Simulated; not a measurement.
Take HgS in the zinc blende structure (space group F-43m, No. 216) as the base.

```yaml
crystal:
  lattice:
    - [0.00000, 2.99579, 2.99579]
    - [2.99579, 0.00000, 2.99579]
    - [2.99579, 2.99579, 0.00000]
  atoms:
    - { symbol: Hg, position: [0.00000, 0.00000, 0.00000] }
    - { symbol: S, position: [0.25000, 0.25000, 0.25000] }
```

Cartesian axes are those of the cell as printed.

Calculations: PBE (PAW, no SOC).

Before the change:

```
Item                Value
---------------  --------
Pressure          0.0 GPa
Volume per atom  26.89 Å³
Band gap             zero
```

One thing is altered: biaxial strain −2.08 %, plane normal [111], relaxed out of plane (Cartesian); in-plane vectors clamped, the third vector and the atoms free.

Question: What happens to the pressure?

Answer: The pressure (mean of the normal stresses, compression positive) goes from zero to 1.2 GPa.

Question: Predict the new energy relative to the base.

Answer: The energy grows by 6.4 meV/atom.

Question: Estimate the effect on the volume per atom.

Answer: The volume per atom drops by 0.643 Å³ to 26.24 Å³.

Question: What does the calculation give for the band gap after the change?

Answer: The band gap is still zero.

A case with no gap was solved on a k-mesh chosen for an insulator, which is coarse for it. With Hg present, leaving out spin-orbit coupling can change the band edges. No phonon test of stability was made. The final runs are not spin-polarised. The zero or small gap of HgS can change with the level of theory.
